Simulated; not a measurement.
Consider the following.

```yaml
crystal:
  lattice:
    - [2.64273, 0.00000, 0.00000]
    - [-1.32136, 2.16545, 0.00000]
    - [0.00000, 0.00000, 6.41121]
  atoms:
    - { symbol: B, position: [0.34368, 0.68736, 0.25000] }
    - { symbol: B, position: [0.65632, 0.31264, 0.75000] }
    - { symbol: N, position: [0.31993, 0.63987, 0.75000] }
    - { symbol: N, position: [0.68007, 0.36013, 0.25000] }
```

No spin polarisation.

Computed with PBEsol-D3(BJ) (plane waves to 420 eV, PAW, no spin-orbit coupling). k-mesh 15×15×5 (Γ-centred); smearing 0.05 eV (Fermi–Dirac).

Task: Predict the stress, gap character and band gap.

Result: The stress (xx, yy, zz, yz, xz, xy; compression positive) comes out as (-44.41, -10.04, -0.15, 0.00, 0.00, 0.00) GPa. The gap character is indirect, k = (0.200, 0.400, 0) in the run's primitive reciprocal basis → S and the band gap is 3.81 eV.

The cells carry an imposed strain or load. No phonon test of stability was made. The cell was made from BN in the h-BN type structure (space group P6_3/mmc, No. 194; layered, stacked along the Cartesian z axis) by this change: uniaxial strain ε_xx = +5.69 %.

The program is a quantum-chemistry and plane-wave code.
